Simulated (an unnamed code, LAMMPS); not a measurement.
## Σ65 (810) [001] symmetric tilt, annealed from start 1, in Si (diamond structure)

Cell 44.10 × 16.41 × 26.33 Å, Si924, 924 atoms. Prepared with modified Tersoff potential of Kumagai et al. (Si.tersoff.mod) run with LAMMPS: 40 ps at 1250 K, cooling over 40 ps and minimisation with the cell free along the normal, at the potential's lattice parameter; then scaled to the PBE one. 

That structure was relaxed on with PBE, support functions at accuracy medium on the grid of 420 eV (unnamed code). Basis: localised support functions (accuracy medium) on a full density matrix. k-points: zone centre alone; occupations: Fermi-Dirac, 0.020 eV; spin polarisation not allowed. No spin-orbit coupling.

Geometry partly relaxed: the largest remaining force component is 0.056 eV/Å.

Q: What does DFT change in the classical structure?

A: The energy falls by 7.4 meV an atom over 14 steps; atoms move by 0.102 Å root mean square, 1.24 Å at most.
| quantity | classical minimum | after DFT steps |
|---|---|---|
| 3-fold atoms (%) | 0.3 | 0.8 |
| 4-fold atoms (%) | 96.6 | 97.6 |
| 5-fold atoms (%) | 2.9 | 1.6 |
| 6-fold atoms (%) | 0.1 | 0.0 |
| spread of bond angles (°) | 8.6 | 7.6 |
| energy over the crystal(s), each by its own level (eV/atom) | 0.103 | 0.095 |
